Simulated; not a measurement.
NiAs-type CoSb was calculated with PBEsol (plane waves, PAW).

Settings: plane-wave cutoff 520 eV, 18×18×12 k mesh (along the axes of the cell as run), Fermi–Dirac smearing 0.05 eV, no spin polarisation, scalar-relativistic PAW data made under PBE.

Energies at three volumes about the minimum:

```json
[
 {"V (Å³/atom)": "15.890", "E − E_lowest (meV/atom)": "3.19"},
 {"V (Å³/atom)": "16.214", "E − E_lowest (meV/atom)": "0.00"},
 {"V (Å³/atom)": "16.538", "E − E_lowest (meV/atom)": "2.97"}
]
```

Problem. Fit a parabola by hand: where is the minimum, and what is the bulk modulus?

Solution. Slopes: (0.00 − 3.19)/(16.214 − 15.890) = -9.846 and (2.97 − 0.00)/(16.538 − 16.214) = 9.167 meV/Å³. Curvature E″ = 2 × (9.167 − (-9.846))/(16.538 − 15.890) = 58.682 meV/Å⁶. From the middle of the first interval, the slope vanishes at V0 = 16.0520 − (-9.846)/58.682 = 16.220 Å³/atom. B = V0 E″ = 16.220 × 58.682 meV/Å³ × 0.1602 GPa per meV/Å³ = 152 GPa. The full Birch–Murnaghan fit to all volumes gives V0 = 16.213 Å³/atom and B0 = 152 GPa.

Shape and atoms are relaxed at each volume.

Note: the bulk modulus comes from volumes at which shape and atoms were relaxed.
